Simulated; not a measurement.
Start of a relaxation of tetragonal HfO2 (1 1 0) on alpha cristobalite (0 0 1) (film strained to the substrate, both film faces ending in Hf, which leaves the film short of oxygen compared with HfO2), prepared with a machine-learned potential:

```xyz
50
Lattice="5.0831 0.0000 0.0160 0.0000 5.0831 0.0040 2.2061 0.4451 27.5040" Properties=species:S:1:pos:R:3 pbc="T T T"
Si     1.1531     1.1035     4.9535
Si     3.8998     4.0501     1.2621
Si     3.7008     1.5013     3.1576
Si     1.4961     3.6521     6.7441
O      1.5751     2.1553     6.1121
O      2.2588     1.0627     3.7603
O      3.5338     2.9578     2.4584
O      4.8040     1.5696     4.3538
O      0.3639     3.5474     0.7415
O      1.0383     4.6897     5.5736
O      2.9735     4.0394     7.2944
O      4.2245     0.3923     2.0801
Si     1.0712     1.0875    12.0740
Si     4.0342     4.0926     8.5261
Si     3.6254     1.5539    10.3036
Si     1.0195     3.6184    13.9416
O      1.4507     2.1227    13.2799
O      2.1290     1.2229    10.8442
O      3.6244     3.0670     9.7196
O      4.6610     1.4433    11.5530
O      5.5155     3.6971     7.9883
O      1.1342     4.6478    12.6323
O      2.4553     3.9611    14.7951
O      4.0537     0.5164     9.1321
Hf     5.3394     0.4941    16.3816
Hf     2.7788     2.8552    16.3528
Hf     2.7574     0.3207    18.8423
Hf     5.2951     3.0587    18.8444
O      4.0438     1.5843    17.7509
O      4.1036     4.1430    17.5151
O      1.4708     1.7454    17.7377
O      1.5569     4.3118    17.5407
Hf     5.4857     0.4257    21.4767
Hf     2.9447     2.9579    21.4698
O      7.0836     1.3671    20.4084
O      6.7084     3.9215    20.0979
O      4.5422     2.0151    20.4002
O      4.1702     4.5376    20.0834
Hf     2.6421     0.5367    24.0955
Hf     5.1827     2.8529    24.1059
O      4.1030     1.3899    22.8540
O      4.5097     3.9237    22.5419
O      6.6466     1.9992    22.8666
O      7.0523     4.5458    22.5541
Hf     5.1815     0.3266    26.5703
Hf     2.6327     3.0476    26.5497
O      6.4877     1.5988    25.4313
O      6.4085     4.1847    25.1838
O      3.9610     1.7698    25.4226
O      3.8799     4.2973    25.1749
```

All values below come from PBE (plane waves to 420 eV, PAW). Spin–orbit coupling is left out; the runs are not spin-polarised. Its k-point mesh 5×5×1, Fermi–Dirac width 0.05 eV.

Held fixed: cell quantities a, b, gamma; free forces relaxed under 0.04 eV/Å.

Q: What does it relax into, and how much energy is released?

A: The energy falls by 4.861 eV, and the end has space group P1.

```xyz
50
Lattice="5.0756 -0.0038 0.2761 -0.0040 5.0811 0.1426 3.6133 1.1942 26.3932" Properties=species:S:1:pos:R:3 pbc="T T T"
Si     1.7593     1.4408     4.7148
Si     4.2378     4.6341     1.5206
Si     4.3563     2.1106     3.1390
Si     2.0255     3.9340     6.5982
O      2.0984     2.4482     5.9419
O      2.8946     1.5302     3.5500
O      4.2903     3.7341     2.9287
O      5.3952     1.8004     4.3413
O      0.6000     4.0867     0.4923
O      1.6854     5.0046     5.4261
O      3.4689     4.2800     7.2545
O      4.8150     1.2534     1.7562
Si     1.3390     1.0521    11.8220
Si     4.4640     4.2873     8.5395
Si     4.0049     1.6992    10.2426
Si     1.0633     3.6174    13.6086
O      1.6683     1.9441    13.2201
O      2.5070     1.3210    10.7317
O      3.9867     3.2122     9.6568
O      5.0132     1.6333    11.5187
O      5.9699     3.9429     8.0396
O      1.2154     4.5164    12.2020
O      2.3885     4.2280    14.4856
O      4.4788     0.6885     9.0626
Hf     6.6367     0.9306    15.6524
Hf     4.0640     3.6492    15.6715
Hf     3.9359     1.0329    18.0451
Hf     6.4889     3.4819    18.2611
O      5.1977     2.2098    16.8996
O      5.4017     4.7116    16.8847
O      2.6223     2.3639    16.6501
O      2.8089     4.9363    16.9061
Hf     6.4052     0.8071    20.6901
Hf     3.8768     3.5995    20.6400
O      7.8002     2.1077    19.6097
O      7.6511     4.5898    19.6142
O      5.2693     2.3488    19.5833
O      5.1387     4.9300    19.3879
Hf     3.6711     1.0417    23.2790
Hf     6.2002     3.2590    23.5103
O      5.5452     1.5894    22.4042
O      5.6003     4.1518    21.7629
O      8.0558     2.7684    22.5520
O      8.1561     5.3398    21.9174
Hf     6.0550     0.6771    25.7575
Hf     3.5381     3.5631    25.7633
O      7.4112     2.0584    24.9344
O      7.4497     4.6706    24.6381
O      4.8293     2.1554    24.7803
O      4.8718     4.6347    24.4359
```
